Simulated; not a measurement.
For TeO2 (Pbca, No. 61), PBE (PAW) gives:

```
Property               Result
---------------  ------------
cohesive energy  3.87 eV/atom
band gap              2.31 eV
```

### Question
What does PBE0 (PAW) give for the same quantities?

### Answer

- cohesive energy: 3.48 eV/atom (falls by 0.39 eV/atom)
- band gap: 4.31 eV (increases by 2.00 eV)

Changes are worked out from the printed values.

Unless a cell is named, each level is at its own relaxed cell (PBE 16.75, PBE0 16.53 Å³/atom).

Levels without +SOC leave out spin–orbit coupling, which shifts energies and cells of such heavy elements.

Spin–orbit coupling is included only where a level's name says +SOC; with heavier elements it mostly lowers gaps and can invert bands. Density-functional gaps are differences of (generalised) Kohn–Sham levels.

The program's density-functional and Hartree–Fock values are scalar-relativistic unless marked +SOC, with PAW data made under PBE.
